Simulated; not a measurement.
A computed series for GaAs: response to strain

The reference is GaAs in the zinc blende structure (space group F-43m, No. 216; a = 5.659 Å). Axes: x, y, z lie along the cube axes.

Strains are applied to the cell along z, with the other cell strains held at zero, and any free atomic positions relax.

Level of theory: PBEsol/PAW, without spin-orbit coupling.

Notes on the quantities. energy relative to the base: free energy F.

```tsv
uniaxial strain ε_zz (%)	energy relative to the base (meV/atom)
-3	7.2
-2.5	5.0
-2	3.2
-1.5	?
-1	0.8
-0.5	0.2
0	0.0
```

Task: Fit ΔE = Aε² + Bε³ (ε in %) to the rows shown and predict the withheld row.

Result: Least squares on the printed values gives A = 0.800 and B = 0 within the rounding of the energies, so the cubic term is not resolved here (A in meV/atom per %²; largest residual 0.0 meV/atom); this predicts 1.8 meV/atom, and the run gives 1.8 meV/atom, in agreement.

Stability against distortions was not tested.
